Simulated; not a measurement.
The parent structure is Mg$_{2}$FeH$_{6}$ (space group Fm-3m, No. 225; a = 6.344 Å).

Calculations: PBEsol (plane waves to 420 eV, PAW, no spin-orbit coupling).

One change was made to it. Results:

```
quantity                          base    after
-----------------------------  -------  -------
volume per atom                7.09 Å³  7.07 Å³
band gap                       1.80 eV  1.80 eV
width of the top valence band  0.78 eV  0.78 eV
```

Question: Which change produced these results?
(A) P = 0.3 GPa
(B) P = 1.5 GPa
(C) P = −2 GPa
(D) P = −1 GPa
(E) P = 7.5 GPa

Answer: A, P = 0.3 GPa. For comparison, the volume per atom in the other runs: P = −1 GPa gives 7.18 Å³; P = 1.5 GPa gives 6.97 Å³; P = 7.5 GPa gives 6.56 Å³; P = −2 GPa gives 7.27 Å³.

No symmetry-breaking start was tried, so stability is untested. Starting moments died away in a run here; a magnetic solution may still exist. No spin polarisation for Mg2FeH6.

The program is an electronic-structure code.
